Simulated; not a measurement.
Start from LiTaO3 (space group R3c, No. 161).

```
CELL_PARAMETERS angstrom
      2.56833     1.48282     4.60031
     -2.56833     1.48282     4.60031
      0.00000    -2.96565     4.60031
ATOMIC_POSITIONS crystal
  Li 0.70482 0.70482 0.70482
  Li 0.20482 0.20482 0.20482
  Ta 0.98786 0.98786 0.98786
  Ta 0.48786 0.48786 0.48786
  O  0.62250 0.87186 0.26267
  O  0.87186 0.26267 0.62250
  O  0.26267 0.62250 0.87186
  O  0.76267 0.37186 0.12250
  O  0.37186 0.12250 0.76267
  O  0.12250 0.76267 0.37186
```

Cartesian axes are those of the cell as printed.

Computed with r2SCAN (PAW; 500 eV plane waves; no SOC).

One thing is altered: uniaxial strain ε_xx = −1.37 %, all other strain components held at zero; the atoms relax in the strained cell.

Task: What does the calculation give for the stress after the change?

Result: The stress (xx, yy, zz, yz, xz, xy; compression positive) amounts to (3.41, 0.81, 1.23, -0.10, 0.00, 0.00) GPa.

Task: Estimate the effect on the energy relative to the base.

Result: The energy grows by 1.5 meV/atom.

Task: What does the calculation give for the largest internal atomic displacement after the change?

Result: The largest internal atomic displacement is 0.019 Å.

Stability against distortions was not tested.
